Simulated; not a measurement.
Structure of amorphous Si44O63N22H2 on silicon (001) (periodic cell): Atoms 1 to 64 are the crystal's; the lateral cell is the crystal's, and c was relaxed.

```xyz
195
Lattice="10.9400 0.0000 0.0000 0.0000 10.9400 0.0000 0.0000 0.0000 26.5206" Properties=species:S:1:pos:R:3 pbc="T T T"
Si     2.3425     3.3834    26.0900
Si     3.8766     0.7158     0.6506
Si     2.1580    10.2333     1.1432
Si     4.1730     6.9424     0.3875
Si     6.9902     3.9949     0.3234
Si     9.4380     0.7577     0.1667
Si     6.4441     9.3296     0.3871
Si     0.4250     5.7321    26.5000
Si     0.0580    10.9262     1.7825
Si     2.9090     2.5829     1.7006
Si    10.2866     6.1181     1.9918
Si     2.8558     8.1829     1.9348
Si     5.4520    10.6649     2.0348
Si     8.3803     2.5455     1.5436
Si     5.5241     5.3620     1.6466
Si     8.5513     7.8651     2.0735
Si     1.3641     1.4680     3.0982
Si     4.1415     4.0511     3.0513
Si     1.3362     6.8706     3.2116
Si     4.1201     9.4281     3.4658
Si     6.9700     1.2736     3.0083
Si     9.4338     4.1583     3.0572
Si     6.8320     6.6725     3.2066
Si     9.7948     9.4926     3.2058
Si    10.8958     2.8661     4.4020
Si     2.6877     0.0673     4.5213
Si     0.1018     8.2294     4.7468
Si     2.7710     5.4153     4.4793
Si     5.5315     2.6664     4.3796
Si     8.3672    10.8833     4.3802
Si     5.5038     7.9858     4.6323
Si     8.2030     5.4085     4.6797
Si     1.3750     4.0965     5.8346
Si     4.1707     1.3297     5.8041
Si     1.3891     9.7362     6.0392
Si     4.0720     6.7509     6.0526
Si     6.7438     4.0062     5.8962
Si     9.6366     1.3933     5.7664
Si     7.0325     9.4143     5.6320
Si     9.6357     6.8264     6.1052
Si     0.0278     0.2320     7.3827
Si     2.7160     2.6563     7.1517
Si     0.0770     5.3441     7.3828
Si     2.7843     8.3657     7.3409
Si     5.5843    10.6948     6.8626
Si     8.0485     2.4795     7.0993
Si     5.4071     5.2936     7.4021
Si     8.2718     8.3856     7.3321
Si     1.6189     1.4151     8.8192
Si     3.8565     4.0614     8.6119
Si     1.5385     7.6278     9.2007
Si     4.6557     9.2395     8.4531
Si     6.9378     0.8271     8.3740
Si     9.5143     3.8140     8.2835
Si     7.7271     4.8743     9.4090
Si     9.0553    10.2623     8.4782
Si    10.7250     2.8229    10.0219
Si     4.0717     0.2698     9.7099
Si    10.1347     9.6327    10.4710
Si     2.2761     5.3574     9.7785
Si     5.3717     2.9233     9.9645
Si     9.7844     0.9743    11.1595
Si     6.6174     7.6997     8.9094
Si     9.1049     4.9300    11.5478
Si     6.5647     2.3070    22.9419
Si     7.8604     1.0655    12.8700
Si     5.3575     2.9141    13.0973
Si     1.0148     9.8532    18.9286
Si     7.0760     1.9099    17.5702
Si     1.0850     8.3892    16.4223
Si     0.7329     3.6811    22.4279
Si     2.0747     4.1561    12.7462
Si     2.4367     6.9432    14.2960
Si     2.6185     7.1322    25.0630
Si     4.3439     3.5332    17.3964
Si     2.1131     5.8095    22.2907
Si     2.4391     3.6083    20.8014
Si     0.8340     1.3194    24.4682
Si     8.7476     4.4958    22.3037
Si     9.3775    10.2222    21.5704
Si     6.8162     5.0762    17.4650
Si     4.4373     2.3286    21.4400
Si     4.7349     5.9259    19.4506
Si    10.0517     1.8600    16.4975
Si    10.2245     2.9736    13.6293
Si     6.4626     9.9967    17.1050
Si     6.0466     7.5174    24.5110
Si     1.5907     9.5939    13.9364
Si     1.8712     1.8574    18.2091
Si     4.7597    10.3364    19.9919
Si     9.7170     4.9634    18.3155
Si     2.4396     8.8402    21.2923
Si     4.8313     5.2341    15.1352
Si     4.3097     8.2370    18.5335
Si     5.0694     4.1370    24.5266
Si     9.6867    10.8587    14.2093
Si     7.1429     0.7138    20.5850
Si     4.0075     0.2675    12.9638
Si     7.5353     6.5706    20.1642
Si     5.1016     7.5435    16.0932
Si     6.5684     9.4892    14.0541
Si     8.7962     9.2952    19.3105
Si     7.7171     5.7972    24.7210
Si     2.7151     9.9175    23.4966
Si     6.7319     8.9324    21.9375
Si     9.6216     9.8178    16.9892
Si     7.9807     7.8536    11.8470
Si     5.6679    10.4630    24.1092
O     10.0963     2.9165    15.2420
O      1.0850     7.0171    25.7017
O      2.1062     1.9867    25.2354
O      9.1425     8.9612    11.6121
O      3.6627     4.1390    25.3507
O      1.8740     0.2737    18.5877
O      8.6924     7.5655    19.5448
O      2.0456     5.4315    13.7347
O      8.2284     9.2891    22.4422
O      7.0455     7.8172    10.5052
O      6.5749     0.8096    23.5879
O      0.3620     2.3520    23.2995
O      7.6733     7.4360    24.7798
O      7.0340     8.1934    13.1400
O      9.2240     4.0996    12.9946
O      7.8607     8.5715     0.7004
O      6.5820     7.5090    21.1490
O      1.8550     4.5809    11.1623
O      1.4139    10.8661    23.8143
O      0.8138     3.1557    13.1365
O      0.1424     5.3045    17.4875
O     10.4604     1.1091    25.4007
O      2.8887     6.2022    23.7250
O      4.0886    10.8336    23.8159
O      2.7421     6.9167    10.1532
O      8.0722     5.0804    26.1365
O      7.9065     3.1990    22.9032
O      6.8632     2.2551    13.2644
O      1.7126     9.6503    15.5985
O      8.8689     5.4245    23.6436
O      6.8854     3.5044     9.7573
O      5.0247     3.2019    11.5361
O      1.6409     8.6133    17.9777
O      8.0100     5.3255    21.1342
O      5.4370     7.9940    26.1122
O      7.0025     1.2310    19.0713
O      0.5096     2.0945    17.3134
O      6.1867     3.3477    25.5025
O      3.3608     2.2216    17.5780
O      8.5189     0.8414    21.3869
O      1.1687     9.5092    20.5086
O     10.3710     8.5039    16.3019
O      5.3870     4.3450    13.8647
O      4.3280     1.7582    13.5934
O      4.1037     0.8895    20.5338
O      6.4850     0.6753    16.6447
O      8.0611     0.8998    11.2429
O      6.2017     2.0404    21.2833
O     10.9194    10.0031    13.6127
O      3.8973     4.1490    15.9517
O      2.5297    10.8751    13.5080
O      8.4301     5.0778    17.2133
O      1.9748     7.2632    21.5408
O      1.7541     2.8524    19.5009
O     10.2206     4.1018    21.7689
O      8.7776     6.4457    12.1155
O      4.0302     4.6462    18.5869
O      6.3649    10.2842    25.5831
O      8.6855     2.2016    17.3474
O      2.7497     8.7009    24.6151
O      1.5797     6.9846    15.7786
O      5.2945    10.2508    13.3356
O      3.8878     0.2656    11.3364
N      5.9311     5.7361    24.3586
N      5.7678     8.8242    23.4099
N      9.6420     1.3820    13.1016
N      5.0407     3.1060    23.0830
N      0.6434     8.6694    10.2939
N     10.3057     9.9514    18.5595
N      0.9411     4.2789    26.0764
N      3.7229     8.9788    20.1386
N      5.5395     1.2686     9.4615
N      9.8744     0.2380    15.8967
N      8.0440     9.5527    17.6449
N      6.1769    10.2792    20.9848
N      5.9649     5.9566    16.2444
N      6.1283     3.3724    17.4362
N      0.9328     5.9908     8.7823
N      5.2430     9.7529    18.3638
N      6.5166     5.9653     8.6463
N      6.4624     5.8597    18.9983
N      7.9449    10.6061    13.8834
N      4.1149     6.7807    14.8217
N      6.0660     9.0062    15.6718
N      2.0022     8.1534    13.2568
H      0.3035     5.6406    16.5844
H      1.0622     8.4727    11.2359
```

Method: PBE, scalar-relativistic without spin-orbit coupling (plane waves to 420 eV, PAW).

The film was packed at random, melted and quenched on the CHGNet potential while the crystal's atoms were held, annealed with the faces free, and all was then relaxed with DFT. O and N atoms were pushed apart under 1.9 Å during the dynamics, to hinder bonds among them. The hot cell started wider than the set density and was brought back towards it in steps. It is the lowest in DFT energy of 8 quenches. It is a model cell: composition and starting density were chosen by hand. No dispersion term was used.

Bonds are counted up to Si-Si 2.60 Å, Si-O 1.98 Å, Si-N 2.12 Å, Si-H 1.70 Å, O-O 1.58 Å, O-N 1.64 Å, O-H 1.16 Å, N-N 1.70 Å, N-H 1.22 Å, H-H 0.90 Å. Two cations that share two anions don't count as bonded, nor two that share one unless they lie closer than Si-Si 2.38 Å.

Question: Which bonds join crystal and film, and how many per nm² of interface (two interfaces a cell)?

Answer: Si-O: 23 (9.6 per nm²), Si-N: 14 (5.8 per nm²), Si-Si: 1 (0.4 per nm²).

Question: Give the coordination and bond lengths of the film's atoms.

Answer: 
```
Item                                                                                                                      Result
---------------------------------  ---------------------------------------------------------------------------------------------
Mean coordination of Si by anions  3.50 (1 with 1, 6 with 2, 7 with 3, 30 with 4); 13 close contacts or bonds to cations besides
Mean coordination of O                                                                                2.03 (61 with 2, 2 with 3)
Mean coordination of N                                                                      2.95 (2 with 2, 19 with 3, 1 with 4)
Mean coordination of H                                                                                           1.00 (2 with 1)
Mean Si-O bond                                                                                          1.653 Å (spread 0.038 Å)
Mean Si-N bond                                                                                          1.767 Å (spread 0.050 Å)
Mean Si-Si bond                                                                                         2.472 Å (spread 0.060 Å)
Bond angle at Si                                                                                       mean 109.1°, spread 10.2°
Bond angle at O                                                                                        mean 137.0°, spread 17.4°
Bond angle at N                                                                                        mean 118.0°, spread 17.2°
```

Question: How many Si atoms have 0, 1, 2, 3 and 4 or more oxygen neighbours?

Answer: 0: 50, 1: 18, 2: 18, 3: 15, 4: 7.
